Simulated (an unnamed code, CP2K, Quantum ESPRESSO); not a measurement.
# Code comparison for La₂O₃ (P1, 5 atoms in the cell)

Self-consistent single point.

```xyz
5
Lattice="3.9308 0.0000 0.0000 -1.9654 3.4042 0.0000 0.0000 0.0000 6.1120" Properties=species:S:1:pos:R:3 pbc="T T T"
La     1.9581     1.1423     4.6275
La    -0.0145     2.2339     1.5063
O      1.9848     1.1438     2.1481
O     -0.0009     2.2915     3.9520
O      0.0033    -0.0031    -0.0100
```

Shared settings, as the unnamed code writes them: kpoints.mp_grid.grid = 6 6 4; scf.occupations.method = fermi_dirac; scf.occupations.width = 0.02 eV. Potentials and cutoffs stand in the table.

```
code                                                                                             model  pressure (GPa)  largest force (eV/Å)  gap on the mesh (eV)       cutoff
----------------  ------------------------------------------------------------------------------------  --------------  --------------------  --------------------  -----------
CP2K              LDA (Pade form), GPW, DZVP-MOLOPT-SR-GTH basis, GTH-PADE potentials (GTH_POTENTIALS)           -4.54                 0.417                 3.729  grid 500 Ry
Quantum ESPRESSO                                   LDA (PZ), GBRV 1.5 ultrasoft (LDA) pseudopotentials           -5.99                 0.389                 3.763        40 Ry
unnamed                                                    LDA (PW92), default PAW files made with PBE           -7.06                 0.394                 3.720      default
```

Size of the force on each atom (eV/Å): Sizes of forces hide their directions.

```json
[
 {"code": "CP2K", "La1": "0.352", "La2": "0.417", "O3": "0.367", "O4": "0.181", "O5": "0.067"},
 {"code": "Quantum ESPRESSO", "La1": "0.334", "La2": "0.389", "O3": "0.319", "O4": "0.155", "O5": "0.053"},
 {"code": "unnamed code", "La1": "0.355", "La2": "0.394", "O3": "0.305", "O4": "0.151", "O5": "0.053"}
]
```

Gaps are read on the mesh.

The spread over the programs that give each value: pressure within 2.52 GPa; largest force within 0.028 eV/Å; gap on the mesh within 0.043 eV.

CP2K uses small atom-centred bases, whose incompleteness enters pressures, forces and empty levels differently from a plane-wave cutoff. The unnamed code's pressure is given at a fixed set of plane waves, as the other plane-wave codes print theirs; with its correction for the finite basis it is -6.46 GPa (the shift of 0.61 GPa shows how far the cutoff is from converged). The same LDA comes in different parametrisations, which differ slightly. In the pressure, CP2K (by 1.99) lies more than 1 GPa from the median of the plane-wave programs.

The starting cell comes from a database of computed structures (which also holds hypothetical and non-ambient phases and stackings), without a prior relaxation at this level. Its atoms were displaced at random from the sites of space group no. 164.

Keys are those of the unnamed code.
